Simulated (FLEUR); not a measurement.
FLEUR MaX-8.1, DFT, PBE, all-electron FLAPW, scalar-relativistic valence: rutile TiO2 (Ti2O4), 6 atoms. Basis and mesh were picked for this test and aren't claimed converged.

```
Item                                              Result
-----------------------  -------------------------------
cell                     4.59, 4.59, 2.96 Å; 90, 90, 90°
task                                        ground state
k mesh                                            7×7×11
jspins                                                 1
itmax                                                100
minDistance                             0.0001 me/bohr^3
fermiSmearingEnergy                        0.001 Hartree
imix                                  Anderson (default)
alpha                                     0.05 (default)
maxIterBroyd                                15 (default)
precondParam                                 0 (default)
k-points after symmetry                               60
basis functions                                      665
bands                                                 37
symmetry operations                                   16
Kmax (1/bohr)                                        4.5
```

Machine: one whole node, Intel Xeon 6 (Granite Rapids), 96 cores on 1 socket, 2 hardware threads a core, 3 L3 cache groups, 3 NUMA nodes.

Wall times, medians of two to five repeats, each run alone on the node (launch to exit). Unless noted, each process is bound to its own block of adjacent cores. The build: conda-forge: Open MPI, OpenMP (LLVM), OpenBLAS on OpenMP threads, ScaLAPACK, FFTW, HDF5; another build can shift the numbers. Scratch files lie in a memory file system. A preparatory run goes ahead and isn't timed. «BLAS threads» counts the OpenMP threads that OpenBLAS may use in each process.

Started as
```bash
# ahead of the timed run: OMP_NUM_THREADS=1 inpgen -f inp.txt -no_send
# ahead of the timed run: OMP_NUM_THREADS=1 sed -i -E -e s/(<scfLoop [^>]*\bitmax=")[^"]*/\1100/ -e s/(<scfLoop [^>]*\bminDistance=")[^"]*/\10.0001/ -e s/(<bzIntegration [^>]*\bfermiSmearingEnergy=")[^"]*/\10.001/ inp.xml
OMP_NUM_THREADS=2 mpirun -np 15 fleur_MPI -no_send
```
(15 ranks × 2 threads, 2 BLAS threads) it takes 8.7 s and 17 iterations.

Task: What happens to the run time with 12 ranks × 1 thread (1 BLAS thread)?

Result: About 13 s (2 runs within 1 %): 1.5× as long, on 12 cores in place of 30, so 0.61× the core-time. The largest move is in H generation and diagonalisation: 4.5 s to 8.1 s. The 60 k-points are solved in 4 rounds on 15 ranks, and in 5 rounds on 12 ranks. Change in the result: energy equal as printed.
